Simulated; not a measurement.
Consider a (110) superlattice of 7 layers of GaP and 7 of InP (both in the zinc blende type), in-plane lattice that of InP; the cell holds Ga7P14In7. Offsets are the edge of InP less that of GaP.

Methods: PBE (plane waves to 420 eV, PAW); r2SCAN (plane waves to 500 eV, PAW); HSE06 with spin-orbit coupling (plane waves to 420 eV, PAW). Geometries and values that name no level are of the first. Values not marked SOC have no spin–orbit coupling; PBE gaps are too small against experiment. Its k-point mesh 6×4×1, Fermi–Dirac width 0.01 eV. HSE06 ran on meshes of its own (4×3×5, 4×3×4, 4×3×1); its edges and gaps are taken over the mesh and over extra points off it, mostly where PBE has its edges.

**Question.** Predict its period, gap and band alignment.

**Answer.** The period is 27.98 Å and the in-plane lattice vector is 4.215 Å. The strain of bulk GaP held on this lattice, in plane and along the normal is +8.25 and +8.17 %, then -2.67 % and the PBE gap of the superlattice over the mesh and listed points off it is 0.20 eV. The r2SCAN gap of the superlattice over the mesh and listed points off it is 0.59 eV and the HSE06+SOC gap of the superlattice over the mesh and listed points off it is 0.93 eV. The valence offset (r2SCAN) is -0.28 eV, the conduction offset (r2SCAN) is +0.23 eV and the alignment (r2SCAN) is type I (straddling). The valence offset (HSE06+SOC) comes out as -0.22 eV. The conduction offset (HSE06+SOC) comes out as +0.19 eV and the alignment (HSE06+SOC) is type I (straddling).
